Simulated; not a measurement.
**Response to strain in ZnCu2SnS4**

Take ZnCu$_{2}$SnS$_{4}$ (space group I-4, No. 82; a = 5.4685 Å, c = 10.9351 Å) as the base. Axes: x, y, z lie along a, b, c of the conventional cell.

Strains are applied to the cell and any free atomic positions relax; under biaxial strain the out-of-plane vector relaxes too.

Levels (PAW, earlier PAW set): PBE (420 eV, spin-orbit coupling left out); r2SCAN (500 eV, no SOC).

The base cell above is that of PBE; each level relaxes its own structures.

Notes on the quantities. energy relative to the base: free energy F.

| case | energy relative to the base, PBE | energy relative to the base, r2SCAN |
|---|---|---|
| biaxial strain −1.12 %, plane normal [001], relaxed out of plane | +1.3 meV/atom | +1.4 meV/atom |
| biaxial strain +0.88 %, plane normal [001], relaxed out of plane | +0.8 meV/atom | +0.8 meV/atom |
| biaxial strain +1.23 %, plane normal [001], relaxed out of plane | +1.5 meV/atom | +1.6 meV/atom |
| biaxial strain +4.26 %, plane normal [001], relaxed out of plane | +17 meV/atom | +18 meV/atom |
| uniaxial strain ε_zz = +1.45 % | +1.2 meV/atom | +1.3 meV/atom |
| uniaxial strain ε_zz = +5.63 % | +18 meV/atom | +19 meV/atom |

The two levels differ by at most about 1.6 meV/atom. They put the cases in the same order.

The mesh was chosen for an insulator and is coarse for the gapless case. Whether these cells are dynamically stable was not tested. The final runs are not spin-polarised.
